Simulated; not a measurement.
**A computed series for CsPbF3: element substitutions**

Take CsPbF$_{3}$ in the cubic perovskite structure (space group Pm-3m, No. 221) as the base.

CsPbF₃ is modelled in the cubic space group Pm-3m (No. 221), the cubic perovskite structure, Pearson symbol cP5. Cell: a = b = c = 4.814 Å, α = β = γ = 90.00°. Cs on 1b sees 12 F at 3.404 Å (cuboctahedral). Pb on 1a sees 6 F at 2.407 Å (octahedral). F on 3d is surrounded by 2 Pb at 2.407 Å and 4 Cs at 3.404 Å (octahedral). (Neighbours: up to the widest gap in distance over summed covalent radii, below 1.35, at either atom; cation-cation and far metal-metal contacts left out.)

Each row replaces one element on all its sites; cell and atoms are relaxed.

Method: PBEsol/PAW, without spin-orbit coupling.

```tsv
variant	band gap	volume per atom
base	2.62 eV	22.32 Å³
Pb → S	zero	16.70 Å³
F → Br	1.43 eV	40.50 Å³
Cs → La	zero	21.29 Å³
```

Other magnetic orders, which the real material may have, were not ruled out. Spin-orbit coupling, missing from the scalar runs, can matter with Pb. Stability against distortions was not tested. As relaxed here, CsSF3 and LaPbF3 are hypothetical phases, not in the database extracts checked. Spin-polarised in the final run: LaPbF3; the other runs are not. Many cubic perovskites are stable only at high temperature; tilts and polar distortions were not tested. This is not the structure that CsPbBr3 has at room temperature and ambient pressure.
